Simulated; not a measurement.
## Pt with two functionals, tensor shear ε_xy = −2.29 %

Take Pt in the fcc (Cu type) structure (space group Fm-3m, No. 225; a = 3.972 Å; relaxed with 0.1 eV smearing) as the base. Axes: x, y, z lie along the cube axes.

(Cell as relaxed with PBE.)

Levels (PAW, earlier PAW set): PBE (420 eV, no spin-orbit coupling); r2SCAN (500 eV, without spin-orbit coupling).

Each level relaxes its own structure.

```tsv
base	PBE	r2SCAN
volume per atom	15.66 Å³	15.31 Å³
lattice parameter a	3.972 Å	3.942 Å
band gap	zero	zero
```

Now apply this change: a pure shear with ε_xy = ε_yx = -0.0229; the atoms relax in the strained cell.

| quantity | PBE | r2SCAN |
|---|---|---|
| stress (xx, yy, zz, yz, xz, xy; compression positive) | (1.1, 1.1, -0.6, 0.0, 0.0, 3.5) GPa | ___ |
| energy relative to the base (free energy F) | +7.6 meV/atom | ___ |
| shortest interatomic distance | 2.744 Å | ___ |
| band gap | zero | ___ |

Q: Given the PBE results, estimate those of r2SCAN.

A: 
- stress (xx, yy, zz, yz, xz, xy; compression positive), r2SCAN: (1.2, 1.2, -0.6, 0.0, 0.0, 3.5) GPa
- energy relative to the base (free energy F), r2SCAN: +7.4 meV/atom
- shortest interatomic distance, r2SCAN: 2.723 Å
- band gap, r2SCAN: zero

PBE's shortest interatomic distance lies 0.021 Å above r2SCAN's (0.8 %); the two agree on the band gap. Neither level is exact; r2SCAN is the comparison here, not a measurement.

No phonon test of stability was made. All final runs are without spin polarisation.
